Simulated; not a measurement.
Cell and atoms of amorphous Si20B4O46:

```
B2O23Si10
1.0
   10.86775    -0.15259     0.05429
   -0.15259     9.90566    -0.20094
    0.05429    -0.20094    10.55288
Si B O
20 4 46
Cartesian
  3.27591   2.02886   2.35405
  9.78933   7.47335   1.31840
  5.50496   5.36771   8.89639
  0.99098   5.32510   1.30733
  9.01165   8.72321   8.18009
  7.17594   7.19290  10.17595
  3.26115   0.67072  10.24174
  1.77904   5.14786   6.30557
  0.19291   2.50458   2.11535
  6.07564   3.68230   6.31920
  2.94541   6.20640   3.69024
  4.51894   8.00550   9.47522
  8.41550   7.42249   4.06936
  3.37043   3.87606   0.07511
  9.88180   2.07969   4.91663
  5.71400   6.13582   4.33377
  9.89424   6.28649   6.65830
  4.12616   1.41116   5.31841
  3.85248   8.19728   5.53309
  0.18263   0.12488  10.48375
  8.47442  -0.14674   5.73253
  1.51642   2.37069   6.05032
  2.87904   7.04718   7.95859
  8.77989   3.95363   6.47846
  6.95079   5.65348   9.62333
  1.93006   6.02507   2.45123
  8.68306   1.16759   5.46026
  8.01346   8.94486   4.47504
  7.06738   6.64446   3.57699
  5.62436   7.99783   0.10065
  4.52281   4.70074  10.01918
  2.64577   5.14333   4.91653
  9.17064   4.97386   7.31213
  1.93634   4.67947   0.13323
 10.72835   1.58433   0.77164
  4.08071   1.76861   3.72708
  9.57556   3.60703   5.40496
  5.30326   2.30140   5.98814
  5.14508   6.91093   8.35628
  0.42923   1.72941   5.51746
  5.19458   7.24909   5.43285
  8.39366   9.34779   6.83019
  9.96797   1.95459   3.30162
  1.74318   0.10712   9.98344
  8.97924   6.69969   5.39598
 -0.07755   6.43047   0.76865
  9.59368   7.44505   2.94048
  4.45693  -0.16276   5.54744
  3.75536   3.42145   1.61796
  5.42712   4.38709   7.62696
  0.50556   6.11428   6.04795
  9.97320   7.45615   7.78671
  2.71605   1.72639   6.04286
  3.09569   8.01790   6.97902
  4.50447   5.94605   3.24069
  0.10090   4.11593   1.93830
  1.39610   3.61103   6.63728
  7.60089   3.31007   6.70375
  1.67672   2.10932   2.67626
 10.47833   8.86239   0.81286
  8.26145   7.31197   0.76753
  2.84400   7.72879   4.31244
  2.53204   5.75938   7.62588
  2.97771   7.39174   9.32366
 10.07438  -0.12068   9.22736
  7.72878   8.23352   9.04769
  6.03919   4.71610   5.06212
  3.53150   0.80357   1.30027
  3.33922   2.25574   9.77173
  4.25878   9.63051   9.32441
```

Methods: PBE, scalar-relativistic without spin-orbit coupling; r2SCAN, scalar-relativistic without spin-orbit coupling; HSE06, scalar-relativistic without spin-orbit coupling. Neutral PBE cell, which sets geometry, pressure and energy: sampling: a 2×2×2 Γ-centred mesh; Fermi-Dirac width 0.02 eV; no spin polarisation. Exact exchange is cut at the faces of this 10 Å cell, which leaves hybrid gaps a finite-size error.

Preparation: random packing, a CHGNet melt and quench, and a DFT relaxation. O atoms were pushed apart under 1.9 Å during the dynamics, to hinder bonds among them. The hot cell started wider than the set density and was brought back towards it in steps. It is the lowest in DFT energy of 2 quenches. It is a model cell: composition and starting density were chosen by hand, and all elements were melted together. No dispersion term was used. Its density started from a set value of 2.25 and ended at 1.96 g/cm³. Cooling (nominally 390 K/ps over its main leg) ran many orders faster than in experiment, which tends to leave more defects and strain. Values belong to this one cell and scatter from quench to quench. Volume and shape were free in the relaxation.

Task: Give the pressure, the energy against reference phases and the spacing of the highest filled and lowest empty levels.

Result: 
```yaml
Pressure on a 2×2×2 Γ-centred mesh: 0.04 GPa
Largest force and stress component on that mesh (the relaxation ran on the zone centre alone): 0.02 eV/Å and 0.1 GPa
Energy relative to alpha cristobalite + B2O3 (P3_121) (lowest mix at this level among the phases computed, not always the ambient ones): 0.072 eV/atom
Level gap on a 2×2×2 Γ-centred mesh (PBE): 5.35 eV
Level gap at the zone centre (PBE): 5.35 eV
Level gap at the zone centre (r2SCAN): 6.06 eV
Level gap at the zone centre (HSE06): 7.17 eV
Distance between the nearest levels spread over more than a fifth of the atoms or a third of the atoms of their main element (six at least) (PBE, zone centre): 5.38 eV
```

Task: At PBE and the zone centre, how localised are the states just below and above the Fermi level (participation number: the atoms over which a state spreads)?

Result: The highest filled state is spread over 12.3 atoms' worth, largest on O64, with weights by element (charge in smoothed Voronoi cells) O 0.95, Si 0.03, B 0.02. The lowest empty state is spread over 56.9 atoms' worth, largest on Si12, with weights by element (charge in smoothed Voronoi cells) O 0.73, Si 0.24, B 0.03.

At PBE the highest filled state is only partly localised: it is shared by many O atoms, and no single atom traps it.

Bonds are counted up to Si-Si 2.60 Å, Si-B 2.28 Å, Si-O 1.90 Å, B-B 1.97 Å, B-O 1.80 Å, O-O 1.58 Å. Two cations that share two anions don't count as bonded, nor two that share one unless they lie closer than Si-Si 2.38 Å, Si-B 2.09 Å, B-B 1.80 Å.

Added carriers, by PBE, scalar-relativistic without spin-orbit coupling run with an electronic-structure code on the zone centre alone. Charged cells keep the cell fixed and stand in a uniform background, with no image correction, at a width of 0.01 eV; where the count is odd the moment is locked at 1 μB, unless the neutral cell bore moments. Each starts from the undistorted neutral geometry alone. PBE's self-interaction favours spread-out carriers, so it can miss traps that a hybrid finds.

Task: What happens at PBE when the cell takes an extra electron and the atoms relax?

Result: Relaxation lowers the charged cell by 0.52 eV. The largest moves are Si12 0.51 Å, O64 0.38 Å, O39 0.37 Å, O31 0.20 Å. The level that holds the added charge spreads over 3.4 atoms' worth, most on Si12 (weight 0.51): a localised (trapped) carrier, which neighbours of that atom can share. No bond crosses its cut-off with a change of over 0.15 Å. Made neutral again at that geometry, the cell lies +1.92 eV from the neutral start.

Task: What happens at PBE when the cell takes a hole and the atoms relax?

Result: Relaxation lowers the charged cell by 0.06 eV. The largest moves are O42 0.13 Å, O27 0.12 Å, O28 0.12 Å, O53 0.11 Å. The level that was emptied spreads over 18.4 atoms' worth, most on O64 (weight 0.12): a carrier spread over the cell. No bond crosses its cut-off with a change of over 0.15 Å. Made neutral again at that geometry, the cell lies +0.10 eV from the neutral start.
